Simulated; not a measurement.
## Sensitivity of a calculation on SrClF (P4/nmm, 6 atoms in the cell) to its settings

SrClF has the tetragonal space group P4/nmm, origin choice 1 (No. 129), Pearson symbol tP6. Lattice parameters: a = b = 4.126 Å, c = 6.958 Å, α = β = γ = 90.00°. Sr on 2c sees 4 F at 2.494 Å and 5 Cl at 3.071–3.112 Å and 1 Cl at 3.887 Å. F on 2a has 4 Sr at 2.494 Å (tetrahedral). Cl on 2c sees 5 Sr at 3.071–3.112 Å and 1 Sr at 3.887 Å. (Neighbours: up to the widest gap in distance over summed covalent radii, below 1.35, at either atom; cation-cation and far metal-metal contacts left out.)

Base run A: LDA (PW92), default PAW files made with PBE, self-consistent single point.

Its settings: kpoints.mp_grid.grid = 7 7 4; hamiltonian.xc = lda; hamiltonian.pseudopotentials = {kind: paw} (the program's default PAW files); scf.occupations.method = methfessel_paxton; scf.occupations.width = 0.0037 Ry.

The starting cell comes from a database of published, mostly measured structures (it also holds non-ambient and calculated ones), without a prior relaxation at this level. In the base run, with a pressure of about -4 GPa the cell is away from its equilibrium volume at this level. The program's pressure includes its estimate of the finite-basis (Pulay) stress.

ΔF is the free energy per atom less that of run A. A dash stands where there is no value to compare (another energy zero or no entropy term, no result, no spin, no clean gap, or a mesh too coarse for one). Total energies depend on the potentials, the functional and any Hubbard or dispersion term, so they are compared only between runs that share all of them.

Run A gave: pressure (GPa) -4.37; largest force (eV/Å) 0.242; gap on the mesh (eV) 5.608; k-points 30.

Runs:
- B: scf.convergence.dr2_threshold: default (1e-07 eV) → 1e-06 eV
- C: kpoints.mp_grid.grid: 7 7 4 → 5 5 3; hamiltonian.xc: lda → hse06 [HSE06]
- D: crystal.symmetry.detect: default → false
- E: kpoints.mp_grid.grid: 7 7 4 → 4 4 3; kpoints.mp_grid.shift: default → 0.5 0.5 0.5
- F: scf.mixing.preconditioner: default (the program chose Resta) → ldos
- G: scf.mixing.algorithm: default (the program chose MSR1) → broyden; scf.mixing.beta: default → 0.5
- H: scf.mixing.algorithm: default (the program chose MSR1) → msr1; scf.mixing.ndim: default → 12

### Question
What does run E change against A?

### Answer
The free energy stays essentially unchanged (within 1 meV/atom), the pressure moves little (-4.37 to -4.38 GPa), the largest force stays at 0.242 eV/Å and the gap on the mesh goes from 5.608 to 6.322 eV. The wider gap is an artefact of sampling: the shifted mesh misses Γ, where run A has both band edges.

### Question
What does run C change against A?

### Answer
The pressure goes from -4.37 to 0.61 GPa, the largest force goes from 0.242 to 0.064 eV/Å and the gap on the mesh goes from 5.608 to 7.326 eV.

| run | ΔF (meV/atom) | pressure (GPa) | largest force (eV/Å) | gap on the mesh (eV) | k-points |
|---|---|---|---|---|---|
| A | 0.00 | -4.37 | 0.242 | 5.608 | 30 |
| B | 0.00 | -4.37 | 0.242 | 5.608 | 30 |
| C | – | 0.61 | 0.064 | 7.326 | 12 |
| D | 0.00 | -4.37 | 0.242 | 5.608 | 99 |
| E | -0.04 | -4.38 | 0.242 | 6.322 | 6 |
| F | 0.00 | -4.37 | 0.242 | 5.608 | 30 |
| G | 0.00 | -4.37 | 0.242 | 5.608 | 30 |
| H | 0.00 | -4.37 | 0.242 | 5.608 | 30 |

Keys are those of the program.
